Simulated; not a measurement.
# GaN: response to strain

The reference is GaN in the wurtzite structure (space group P6_3mc, No. 186; a = 3.152 Å, c = 5.138 Å). Axes: x lies along a and z along c of the hexagonal cell.

Strains are applied to the cell and any free atomic positions relax.

The values are results of an electronic-structure code, LDA, PAW, cutoff 420 eV, no SOC, not measurements.

Notes on the quantities. energy relative to the base: free energy F.

| case | band gap | electron mass | energy relative to the base |
|---|---|---|---|
| base | 2.13 eV | 0.18 mₑ along c, 0.20 mₑ across (at Γ) | 0 meV/atom |
| tensor shear ε_xz = +1.33 % | 2.07 eV | 0.18 mₑ along z, 0.20 mₑ across (at Γ) | +2.3 meV/atom |
| tensor shear ε_xz = +1.67 % | 2.05 eV | 0.18 mₑ along z, 0.20 mₑ across (at Γ) | +3.7 meV/atom |
| tensor shear ε_xz = +1.00 % | 2.09 eV | 0.18 mₑ along z, 0.20 mₑ across (at Γ) | +1.3 meV/atom |
| tensor shear ε_xz = +0.33 % | 2.12 eV | 0.18 mₑ along z, 0.20 mₑ across (at Γ) | +0.1 meV/atom |
| tensor shear ε_xz = +0.67 % | 2.11 eV | 0.18 mₑ along z, 0.20 mₑ across (at Γ) | +0.6 meV/atom |
| tensor shear ε_xz = +2.00 % | ? | ? | ? |

**Question.** Complete the table.

**Answer.** 
- tensor shear ε_xz = +2.00 %, band gap: 2.02 eV
- tensor shear ε_xz = +2.00 %, electron mass: 0.18 mₑ along z, 0.19 mₑ across (at Γ)
- tensor shear ε_xz = +2.00 %, energy relative to the base: +5.3 meV/atom

Masses are band curvatures over ±0.01 Å⁻¹ around the edge. No phonon test of stability was made.
